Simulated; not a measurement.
Start of a relaxation of PtTe2 on InS (PtTe2 octahedral (1T); InS a predicted or substrate-bound sheet, here free; layers strained to one cell):

```yaml
crystal:
  lattice:
    - [3.87341, 0.00000, 0.00000]
    - [-1.93670, 3.35447, 0.00000]
    - [0.00000, 0.00000, 29.08000]
  atoms:
    - { symbol: S, position: [0.66667, 0.33333, 0.30949] }
    - { symbol: In, position: [0.33333, 0.66667, 0.35041] }
    - { symbol: In, position: [0.33333, 0.66667, 0.44739] }
    - { symbol: S, position: [0.66667, 0.33333, 0.48831] }
    - { symbol: Te, position: [0.33333, 0.66667, 0.59491] }
    - { symbol: Pt, position: [0.66667, 0.33333, 0.64271] }
    - { symbol: Te, position: [0.00000, 0.00000, 0.69051] }
```

All values below come from PBE (plane waves to 420 eV, PAW). Spin–orbit coupling is left out. Its k-point mesh 12×12×1, Fermi–Dirac width 0.05 eV. A dipole correction is on.

Without a dispersion term the force test is met over a range of spacings. Held fixed: the whole cell; free forces relaxed under 0.012 eV/Å.

**Question.** What does it relax into, and how much energy is released?

**Answer.** The energy falls by 0.128 eV, and the end has space group P3m1, which the start had and the run cannot lower; the largest move of an atom within the cell is 0.723 Å (Te7).

```yaml
crystal:
  lattice:
    - [3.87341, 0.00000, 0.00000]
    - [-1.93670, 3.35447, 0.00000]
    - [0.00000, 0.00000, 29.08000]
  atoms:
    - { symbol: S, position: [0.66667, 0.33333, 0.29241] }
    - { symbol: In, position: [0.33333, 0.66667, 0.33376] }
    - { symbol: In, position: [0.33333, 0.66667, 0.43094] }
    - { symbol: S, position: [0.66667, 0.33333, 0.47245] }
    - { symbol: Te, position: [0.33333, 0.66667, 0.61408] }
    - { symbol: Pt, position: [0.66667, 0.33333, 0.66471] }
    - { symbol: Te, position: [0.00000, 0.00000, 0.71538] }
```
